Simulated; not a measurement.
Consider BeSe in the zinc blende structure (space group F-43m, No. 216; a = 5.129 Å). Axes: x, y, z lie along the cube axes.

Method: DFT with PBEsol, PAW potentials and a 420 eV plane-wave cutoff, spin-orbit coupling left out, earlier PAW set.

Before the change:

The smallest direct gap is 4.29 eV and the band gap is 2.47 eV.

The change: biaxial strain +4.20 %, plane normal [111], relaxed out of plane (Cartesian); in-plane vectors clamped, the third vector and the atoms free.

**Question.** Estimate the effect on the smallest direct gap.

**Answer.** The smallest direct gap falls by 0.86 eV, from 4.29 eV to 3.43 eV.

**Question.** What does the calculation give for the band gap after the change?

**Answer.** The band gap falls by 0.14 eV to 2.33 eV.

**Question.** What does the calculation give for the ratio −ε⊥/ε∥ after the change?

**Answer.** The ratio −ε⊥/ε∥ is 0.39.

**Question.** Predict the new hole mass.

**Answer.** The hole mass amounts to 0.17 mₑ out of plane, 0.85 mₑ in plane (at Γ).

**Question.** What happens to the energy relative to the base?

**Answer.** The energy goes up by 32 meV/atom.

Masses are band curvatures over ±0.01 Å⁻¹ around the edge. No phonon test of stability was made.
